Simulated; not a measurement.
Starting structure for SiH3 on the 1x1 (111) surface of fcc Au (the real clean face reconstructs), one in a 2x2 cell, started at the site 'bridge Au-Au (span 2.9 Å)'.

```
CELL_PARAMETERS angstrom
      5.87918     0.00000     0.00000
     -2.93959     5.09152     0.00000
      0.00000     0.00000    26.50000
ATOMIC_POSITIONS crystal
  Au 0.16667 0.33333 0.36414
  Au 0.16667 0.83333 0.36414
  Au 0.66667 0.33333 0.36414
  Au 0.66667 0.83333 0.36414
  Au 0.33333 0.16667 0.45529
  Au 0.33333 0.66667 0.45529
  Au 0.83333 0.16667 0.45529
  Au 0.83333 0.66667 0.45529
  Au 0.00000 0.00000 0.54471
  Au 0.00000 0.50000 0.54471
  Au 0.50000 0.00000 0.54471
  Au 0.50000 0.50000 0.54471
  Au 0.16667 0.33333 0.63586
  Au 0.16667 0.83333 0.63586
  Au 0.66667 0.33333 0.63586
  Au 0.66667 0.83333 0.63586
  Si 0.16667 0.08333 0.71284
  H  0.40480 0.08333 0.73171
  H  0.16667 0.32146 0.73171
  H  0.92854 0.84521 0.73171
```

Level of theory: PBE (plane waves to 420 eV, PAW).

Set-up: 20 atoms, 7.2 Å thick at the start under the adsorbate (thin: gaps and levels are the slab's own); mesh 6x6x1; 0.1 eV smearing; dipole correction on; 8 atoms held, the rest relaxed; no symmetry held; spin-polarised, no spin-orbit, no U, no dispersion correction. Held atoms (counted from 1): 1, 2, 3, 4, 5, 6, 7, 8.

**Question.** Which atoms move most when this structure relaxes, how far, and what energy is gained?

**Answer.** the energy falls by 0.26 eV. The run ends with a moment of 0.0 μB a cell. At the end it is bonded to Au. In PBE it is, or lies within 0.03 eV of, the lowest of the starts that converged. Moves over a fifth of the largest (Å, atoms counted from 1):

| atom | Δx | Δy | Δz |
|---|---|---|---|
| H20 | 0.83 | -1.33 | 0.57 |
| H19 | 0.64 | -1.33 | 0.57 |
| Si17 | 0.73 | -1.27 | 0.55 |
| H18 | 0.73 | -1.17 | 0.57 |

Path of the relaxation:

```csv
step,E − E_final (eV),largest force component (eV/Å)
1,0.258,0.342
3,0.108,0.103
5,0.082,0.141
7,0.052,0.076
10,0.029,0.188
12,0.011,0.059
14,0.001,0.062
17,0.000,0.011
```
